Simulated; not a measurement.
How far PBE-D3(BJ) and r2SCAN+rVV10 part for Ge2Sb2Te5, pressure 0.7 GPa

Consider Ge2Sb2Te5 in the ordered Petrov stacking, one of several proposed for this compound (blocks Te-Ge-Te-Sb-Te-Sb-Te-Ge-Te; space group P-3m1, No. 164; a = 4.234 Å, c = 17.436 Å).

(Cell as relaxed with PBE-D3(BJ).)

Levels (PAW, earlier PAW set): PBE-D3(BJ) (420 eV, spin-orbit coupling left out); r2SCAN+rVV10 (500 eV, without spin-orbit coupling).

Each level relaxes its own structure.

```tsv
base	PBE-D3(BJ)	r2SCAN+rVV10
volume per atom	30.08 Å³	30.23 Å³
lattice parameter a	4.234 Å	4.214 Å
band gap	zero	zero
```

Modification: a hydrostatic pressure of 0.7 GPa.

| quantity | PBE-D3(BJ) | r2SCAN+rVV10 |
|---|---|---|
| lattice parameter a | 4.219 Å | 4.199 Å |
| c/a ratio | 4.108 | 4.154 |

PBE-D3(BJ)'s lattice parameter a lies 0.020 Å above r2SCAN+rVV10's (0.5 %); PBE-D3(BJ)'s c/a ratio lies 0.0466 below r2SCAN+rVV10's. Neither level is exact; r2SCAN+rVV10 is the comparison here, not a measurement.

Spin-orbit coupling, missing from the scalar runs, can matter with Sb and Te. Load acts through the strain it causes; cell and atoms are relaxed under it. Whether these cells are dynamically stable was not tested. All final runs are without spin polarisation. The D3 term's C6 switches between coordination references near this geometry, which can add small steps to energies. The zero gap belongs to this stacking and can change with the layer order and the level of theory.
